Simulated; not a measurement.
Start of a relaxation of (GaP)4/(InP)10 zinc blende (110) superlattice on GaP:

```yaml
crystal:
  lattice:
    - [3.89389, 0.00000, 0.00000]
    - [0.00000, 5.50491, 0.00000]
    - [0.00000, 0.00000, 29.96034]
  atoms:
    - { symbol: Ga, position: [0.00000, 0.00000, 0.00000] }
    - { symbol: P, position: [0.50000, 0.25000, 0.00000] }
    - { symbol: Ga, position: [0.50000, 0.50000, 0.06498] }
    - { symbol: P, position: [0.00000, 0.75000, 0.06498] }
    - { symbol: Ga, position: [0.00000, 0.00000, 0.12997] }
    - { symbol: P, position: [0.50000, 0.25000, 0.12997] }
    - { symbol: Ga, position: [0.50000, 0.50000, 0.19495] }
    - { symbol: P, position: [0.00000, 0.75000, 0.19495] }
    - { symbol: In, position: [0.00000, 0.00000, 0.26445] }
    - { symbol: P, position: [0.50000, 0.25000, 0.26445] }
    - { symbol: In, position: [0.50000, 0.50000, 0.33845] }
    - { symbol: P, position: [0.00000, 0.75000, 0.33845] }
    - { symbol: In, position: [0.00000, 0.00000, 0.41246] }
    - { symbol: P, position: [0.50000, 0.25000, 0.41246] }
    - { symbol: In, position: [0.50000, 0.50000, 0.48647] }
    - { symbol: P, position: [0.00000, 0.75000, 0.48647] }
    - { symbol: In, position: [0.00000, 0.00000, 0.56047] }
    - { symbol: P, position: [0.50000, 0.25000, 0.56047] }
    - { symbol: In, position: [0.50000, 0.50000, 0.63448] }
    - { symbol: P, position: [0.00000, 0.75000, 0.63448] }
    - { symbol: In, position: [0.00000, 0.00000, 0.70849] }
    - { symbol: P, position: [0.50000, 0.25000, 0.70849] }
    - { symbol: In, position: [0.50000, 0.50000, 0.78249] }
    - { symbol: P, position: [0.00000, 0.75000, 0.78249] }
    - { symbol: In, position: [0.00000, 0.00000, 0.85650] }
    - { symbol: P, position: [0.50000, 0.25000, 0.85650] }
    - { symbol: In, position: [0.50000, 0.50000, 0.93050] }
    - { symbol: P, position: [0.00000, 0.75000, 0.93050] }
```

Calculation: PBE (plane waves to 420 eV, PAW). No spin–orbit coupling. Its k-point mesh 6×5×1, Fermi–Dirac width 0.01 eV.

Held fixed: cell quantities a, b, angles; free forces relaxed under 0.02 eV/Å.

Task: What does it relax into, and how much energy is released?

Result: The energy falls by 1.403 eV, and the end has space group Pmn2_1, which the start had and the run cannot lower.

```yaml
crystal:
  lattice:
    - [3.89389, 0.00000, 0.00000]
    - [0.00000, 5.50491, 0.00000]
    - [0.00000, 0.00000, 30.18995]
  atoms:
    - { symbol: Ga, position: [0.00000, 0.98685, 0.00097] }
    - { symbol: P, position: [0.50000, 0.23042, 0.00240] }
    - { symbol: Ga, position: [0.50000, 0.48458, 0.06596] }
    - { symbol: P, position: [0.00000, 0.73222, 0.06478] }
    - { symbol: Ga, position: [0.00000, 0.98458, 0.12899] }
    - { symbol: P, position: [0.50000, 0.23222, 0.13017] }
    - { symbol: Ga, position: [0.50000, 0.48685, 0.19398] }
    - { symbol: P, position: [0.00000, 0.73042, 0.19255] }
    - { symbol: In, position: [0.00000, 0.98731, 0.26287] }
    - { symbol: P, position: [0.50000, 0.27170, 0.26190] }
    - { symbol: In, position: [0.50000, 0.49066, 0.33661] }
    - { symbol: P, position: [0.00000, 0.77262, 0.33752] }
    - { symbol: In, position: [0.00000, 0.99171, 0.41183] }
    - { symbol: P, position: [0.50000, 0.27286, 0.41124] }
    - { symbol: In, position: [0.50000, 0.49164, 0.48565] }
    - { symbol: P, position: [0.00000, 0.77265, 0.48611] }
    - { symbol: In, position: [0.00000, 0.99188, 0.56048] }
    - { symbol: P, position: [0.50000, 0.27290, 0.56012] }
    - { symbol: In, position: [0.50000, 0.49188, 0.63448] }
    - { symbol: P, position: [0.00000, 0.77290, 0.63484] }
    - { symbol: In, position: [0.00000, 0.99164, 0.70930] }
    - { symbol: P, position: [0.50000, 0.27265, 0.70884] }
    - { symbol: In, position: [0.50000, 0.49171, 0.78312] }
    - { symbol: P, position: [0.00000, 0.77286, 0.78371] }
    - { symbol: In, position: [0.00000, 0.99066, 0.85834] }
    - { symbol: P, position: [0.50000, 0.27262, 0.85744] }
    - { symbol: In, position: [0.50000, 0.48731, 0.93208] }
    - { symbol: P, position: [0.00000, 0.77170, 0.93306] }
```
